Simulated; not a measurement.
Band offset of AlP/ZnS (10-10) on ZnS by the potential line-up, from a (10-10) superlattice of 4 layers of AlP and 4 of ZnS (both in the wurtzite type), in-plane lattice that of ZnS; the cell holds Al8P8Zn8S8 (AlP and ZnS held in this type, which need not be the stable form). Offsets are the edge of ZnS less that of AlP.

Values marked by level come from PBE (plane waves to 420 eV, PAW); HSE06 (plane waves to 420 eV, PAW). Geometries and values that name no level are of the first. Spin–orbit coupling is left out; PBE gaps are too small against experiment. Its k-point mesh 6×4×1, Fermi–Dirac width 0.01 eV. HSE06 ran on meshes of its own (5×3×3); its edges and gaps are taken over the mesh and over extra points off it, mostly where PBE has its edges.

| quantity (eV) | AlP | ZnS |
|---|---|---|
| valence edge over the bulk's mean potential (HSE06) | 2.449 | 1.475 |
| conduction edge over the same (HSE06) | 4.964 | 4.767 |

In the superlattice the mean electrostatic potential energy in ZnS lies +0.081 eV against that in AlP (PBE).

Problem. Work out the offsets and the type of alignment.

Solution. Valence: 1.475 − (2.449) + (+0.081) = -0.89 eV. Conduction: 4.767 − (4.964) + (+0.081) = -0.12 eV. The junction is type II (staggered).
